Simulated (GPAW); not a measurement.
GPAW is run on GaN (P6_3mc, 12 atoms in the cell), and the run fails. The aim is a self-consistent single point with DFT PBEsol, plane waves, GPAW PAW datasets PBEsol (made by gpaw-setup).

Cell that was meant: a = 3.2485 Å, b = 3.2485 Å, c = 15.9403 Å, α = 90.00°, β = 90.00°, γ = 120.00°.

Part of the input:

```python
            xc='PBEsol',
            kpts=monkhorst_pack((5, 5, 1)) + [0.5 / 5, 0.5 / 5, 0.5 / 1],
            occupations={'name': 'fermi-dirac', 'width': 0.136},
            nbands=22,
            symmetry={'symmorphic': False, 'tolerance': 0.0005},
            maxiter=100,
            txt='-')
```

Output (repeated stretches shortened):

```
Input parameters:
  kpts: [[-0.3 -0.3  0.5],
         [-0.3 -0.1  0.5],
         [-0.3  0.1  0.5],
         ...,
         [ 0.5  0.1  0.5],
         [ 0.5  0.3  0.5],
         [ 0.5  0.5  0.5]]
  maxiter: 100
  mode: {ecut: 950,
         name: pw}
  nbands: 22
  occupations: {name: fermi-dirac,
                width: 0.136}
  symmetry: {symmorphic: False,
             tolerance: 0.0005}
  xc: PBEsol

species:
  Ga:
    name: Gallium
    Z: 31.0
    valence: 3
    core: 28
    charge: 0.0
    file: Ga.PBEsol.gz

    # Using partial waves for Ga as LCAO basis

  N:
    name: Nitrogen
    Z: 7.0
    valence: 5
    core: 2
    charge: 0.0
    file: N.PBEsol.gz

    # Using partial waves for N as LCAO basis

Reference energy: -325922.432900  # eV

Spin-paired calculation

Traceback (most recent call last):
   [... frames left out ...]
ValueError: Too few bands!  Electrons: 48.000000, bands: 22
```

**Question.** From the messages shown, name the fault and mend the input.

**Answer.** The fault is too few bands; here the program stops on it instead of giving results. To fix it, raise the band count or leave it to the default. The program stopped before any SCF iteration.

An input that runs soundly differs in these lines (not the only fix; some lines may just follow from the change or write a value another way):
```diff
-            nbands=22,
+            nbands=-16,
```

With that input, the run converged in 18 iterations: free energy E − TS (from the program's reference atoms) -78.2632 eV; largest force (vector length) 0.105 eV/Å (DFT PBEsol, plane waves, GPAW PAW datasets PBEsol (made by gpaw-setup)).

On the sound input: the starting cell was generated: these elements placed on a structure prototype, without a prior relaxation; it need not be a known phase or ordering of this composition. Its lattice was rescaled by a random factor within 2.5 % of one.
